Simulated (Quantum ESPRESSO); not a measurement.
**Convergence test for Mg₂BO₄ (P1, 28 atoms in the cell)**

```xyz
28
Lattice="9.6503 0.0000 0.0000 0.0000 3.1239 0.0000 0.0000 0.0000 9.3931" Properties=species:S:1:pos:R:3 pbc="T T T"
Mg     1.0652     0.7752     6.5048
Mg     8.6127     2.3492     2.8815
Mg     3.7918     2.3558     1.8726
Mg     5.8279     0.8039     7.5617
Mg     1.3224     0.7408     0.6142
Mg     8.3008     2.3373     8.7443
Mg     3.5095     2.3864     5.3655
Mg     6.1606     0.7781     4.0762
B      1.6138     0.7862     3.4753
B      8.0575     2.3499     5.9094
B      3.2056     2.3582     8.1749
B      6.4202     0.7695     1.2434
O      2.4453     0.7522     2.4106
O      7.1594     2.3116     7.0336
O      2.3803     2.3392     7.0980
O      7.2645     0.7646     2.3555
O      0.2609     0.7812     3.2976
O      9.3974     2.3425     6.0919
O      4.5763     2.3214     7.9516
O      5.0771     0.7709     1.3767
O      2.1550     0.7985     4.7355
O      7.5171     2.3330     4.6398
O      2.6721     2.3516     0.0462
O      7.0013     0.8138     9.2961
O      4.8374     0.8188     5.6516
O      4.7841     2.3545     3.7306
O      9.6229     2.3237     0.9610
O      0.0657     0.7670     8.4038
```

Computed with PBEsol, GBRV 1.5 ultrasoft (PBESOL) pseudopotentials (plane waves; Quantum ESPRESSO).

The starting cell comes from a database of computed structures (which also holds hypothetical and non-ambient phases and stackings), without a prior relaxation at this level. Its atoms were displaced at random from the sites of space group no. 62. In the base run, forces exceed 1 eV/Å. The run gives no clean gap (levels at the Fermi energy touch, overlap or are partly filled at this smearing), which alone does not show that the compound is a metal. Spin polarisation was left out, though the formula unit has an odd number of electrons. Without a gap this mesh is coarse (it stands for a supercell whose shortest vector is 19 Å).

Held fixed: occupations = smearing; smearing = fd; degauss = 0.0036749 Ry; potentials = {Mg: mg_pbesol_v1.4.uspp.F.UPF, B: b_pbesol_v1.4.uspp.F.UPF, O: o_pbesol_v1.2.uspp.F.UPF}; K_POINTS = automatic 2 6 2 0 0 0; conv_thr = 1e-10 Ry; mixing_beta = 0.3.

One setting was refined from run 1 to run 8; energies are per atom, relative to the last run.

| run | ΔF (meV/atom) | pressure (GPa) | largest force (eV/Å) | plane waves | iterations |
|---|---|---|---|---|---|
| 1 | 11775.4 | -590.21 | 3.105 | 2088 | 33 |
| 2 | 3605.1 | -235.29 | 3.213 | 2936 | 32 |
| 3 | 991.3 | -86.30 | 2.537 | 3824 | 32 |
| 4 | 235.7 | -29.49 | 2.391 | 4824 | 33 |
| 5 | 44.1 | -9.90 | 2.330 | 5872 | 36 |
| 6 | 5.5 | -4.07 | 2.319 | 7042 | 32 |
| 7 | 1.36 | -2.94 | 2.314 | 8204 | 31 |
| 8 | 0.00 | -3.15 | 2.313 | 10121 | 32 |

Task: Which keyword was swept?

Result: ecutwfc, over 16 Ry, 20 Ry, 24 Ry, 28 Ry, 32 Ry, 36 Ry, 40 Ry, 46 Ry (with ecutrho moved along).
